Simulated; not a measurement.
Terminations of the (111)B surface of zinc-blende GaAs (As plane on top), measured from the surface '2x2 with 3 H on 4 top atoms'. Atoms come from or go to: Al: fcc Al, As: rhombohedral As, F: ½ F2(g), Ga: alpha gallium, H: ½ H2(g), I: ½ I2(g), In: tetragonal indium, Mg: hcp Mg, N: ½ N2(g), O: ½ O2(g), S: ⅛ S8(g), Si: silicon. ΔE is the energy of forming the row's surface from that one (negative: more stable at these reservoirs); the vacuum level's shift is aligned on the shared bottom. No zero-point or thermal terms. These are constructed structures in small cells; real faces may alloy, dewet or reconstruct in larger ones, and not all known structures of the face are among them. Slabs of about 14 Å, Fermi-Dirac smearing of 0.025 eV. Bottom of the slabs: H caps. Relaxed from the named starts with such symmetry as they have, on meshes of like density; energies extrapolated to zero smearing; spin only where a row says so; no spin-orbit coupling, no U. Brackets mark spin-polarised runs, whose order is one that fits the cell. Where a second, spin-polarised start was run, the lower counts. A dash marks a value that is undefined for that row (no clear gap, or no work function of a gapped slab) or was not read reliably on its mesh.

Calculation: PBE (plane waves to 420 eV, PAW).

```csv
surface,atoms added per 1x1,ΔE per 1x1 (eV),slab gap (eV),shift of the vacuum level (eV),work function (eV)
"I on every top atom [spin start, no net moment]","-0.75 H, +1 I",-0.08,–,0.20,–
"SH on every top atom [spin start, no net moment]","+0.25 H, +1 S",-0.11,–,-0.02,–
"2x2 Ga adatom at T1 [spin start, no net moment]","+0.25 Ga, -0.75 H",0.61,–,0.25,4.91
2x2 Al adatom at H3,"+0.25 Al, -0.75 H",0.33,–,0.11,–
"2x2 Si adatom at T4 [spin, 0.8 μB a cell]","-0.75 H, +0.25 Si",0.53,–,0.41,–
2x2 In adatom at T4,"-0.75 H, +0.25 In",0.32,–,-0.01,–
"OH on every top atom [spin start, no net moment]","+0.25 H, +1 O",-1.75,–,-0.32,3.33
"2x2 Mg adatom at T4 [spin start, no net moment]","-0.75 H, +0.25 Mg",0.24,–,-0.36,4.29
"As trimer, 2x2","+0.75 As, -0.75 H",0.01,0.64,0.33,–
"F on every top atom [spin start, no net moment]","+1 F, -0.75 H",___,–,1.78,–
2x2 with 3 F on 4 top atoms,"+0.75 F, -0.75 H",-1.74,0.61,2.06,–
"NH2 on every top atom [spin start, no net moment]","+1.25 H, +1 N",___,–,-1.15,2.48
```

Question: What belongs in the gaps?

Answer: 
- F on every top atom [spin start, no net moment], ΔE per 1x1 (eV): -2.12
- NH2 on every top atom [spin start, no net moment], ΔE per 1x1 (eV): -0.15
